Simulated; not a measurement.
SiC (F-43m), PBEsol, rigid bands: N_c = 1.42e19 cm⁻³ at 300 K and an electron conductivity mass of 0.295 mₑ.

Question: For 1e16 electrons per cm³ at 300 K, place the Fermi level, estimate the Seebeck coefficient of a parabolic band with constant τ, and give mobility and conductivity for τ = 5 fs.

Answer: The level lies k_BT ln(N_c/n) = 0.188 eV below the conduction-band minimum. S ≈ −(k_B/e)[ln(N_c/n) + 5/2] = -841 μV/K, against -839 μV/K from the full bands (mean over directions). μ = eτ/m = 29.8 cm²/(V·s) and σ = neμ = 0.0478 S/cm. τ is assumed, not computed.

Band transport and this doping are assumed; polarons and phonon drag are left out. Spin-orbit coupling is left out.
